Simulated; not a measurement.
## BaTiO3: response to strain

Take BaTiO₃ in the cubic perovskite structure (space group Pm-3m, No. 221; a = 4.0192 Å) as the base.

Strains are applied to the cell and any free atomic positions relax.

Computed with PBE, PAW, 420 eV (no SOC).

Candidates:
(a) isotropic strain −2.03 %
(b) isotropic strain −3.81 %
(c) isotropic strain +1.47 %

Notes on the quantities. energy relative to the base: free energy F.

Order them by energy relative to the base, lowest first.

(c) isotropic strain +1.47 % (+12 meV/atom), (a) isotropic strain −2.03 % (+26 meV/atom), (b) isotropic strain −3.81 % (+99 meV/atom)

No phonon test of stability was made. The final runs are not spin-polarised. Many cubic perovskites are stable only at high temperature; tilts and polar distortions were not tested. This is not the structure that BaTiO3 has at room temperature and ambient pressure.
